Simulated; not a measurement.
Start of a relaxation of fluorite-type NiSi2 (0 0 1) on zinc-blende GaP (0 0 1) (film strained to the substrate, started from cuts of the bulks and a machine-learned relaxation; slabs Ga5P6 and Ni4Si8, which can lie off the formulas), prepared with a machine-learned potential:

```xyz
23
Lattice="3.8942 0.0000 -0.0086 0.0000 3.8942 -0.0591 -0.3859 -2.0672 25.9491" Properties=species:S:1:pos:R:3 pbc="T T T"
Ga     0.0516    -0.1805     4.4975
Ga     2.0674     1.6995     1.7057
Ga     0.0727    -0.0744     9.9949
Ga     2.0026     1.8263     7.2144
Ga     2.0299     1.9219    12.7081
P      0.0700     1.7402     3.0848
P      1.4603    -0.2968     0.3516
P      0.0595     1.8513     8.5968
P      2.0031    -0.1448     5.8594
P      0.0864     1.7360    14.0957
P      2.0238    -0.0638    11.3681
Ni     1.6603    -0.5687    20.1302
Ni     3.6097     1.3739    17.5326
Ni     1.7235    -0.4503    25.2162
Ni     3.5337     1.4445    22.5958
Si     3.5983    -0.5648    18.7298
Si     1.6554     1.3541    18.6858
Si     0.9348     0.4428    15.8484
Si     3.0000    -1.0065    15.9542
Si     3.5873    -0.4887    23.9351
Si     1.6186     1.4713    23.9830
Si     1.6082     1.4004    21.2660
Si     3.6095    -0.5289    21.3944
```

Computed with PBE (plane waves to 420 eV, PAW). Spin–orbit coupling is left out; the runs are not spin-polarised. Its k-point mesh 8×8×1, Fermi–Dirac width 0.05 eV.

Held fixed: cell quantities a, b, gamma; free forces relaxed under 0.04 eV/Å.

Question: What does it relax into, and how much energy is released?

Answer: The energy falls by 0.963 eV, and the end has space group P1.

```xyz
23
Lattice="3.8933 -0.0009 -0.0850 0.0003 3.8945 -0.0359 -0.8942 -1.9121 25.9915" Properties=species:S:1:pos:R:3 pbc="T T T"
Ga     0.2266    -0.2828     4.5127
Ga     2.2132     1.6455     1.6979
Ga     0.3602    -0.2293    10.0164
Ga     2.2435     1.6891     7.2046
Ga     2.3292     1.7012    12.7203
P      0.2665     1.6517     3.1136
P      1.2376    -0.3175     0.4593
P      0.3271     1.7042     8.6204
P      2.2061    -0.2708     5.8445
P      0.4027     2.1283    14.1132
P      2.3366    -0.2456    11.3487
Ni     0.7843    -0.3642    20.0251
Ni     2.6484     1.5770    17.3466
Ni     0.8310    -0.2943    25.2592
Ni     2.8001     1.6232    22.5901
Si     2.7024    -0.3681    18.6376
Si     0.7452     1.5831    18.6399
Si     0.9018     0.8582    15.9172
Si     2.8993    -0.5443    15.9553
Si     2.7562    -0.3141    23.9550
Si     0.8830     1.6411    24.0000
Si     0.8216     1.5959    21.3117
Si     2.7602    -0.3360    21.3086
```
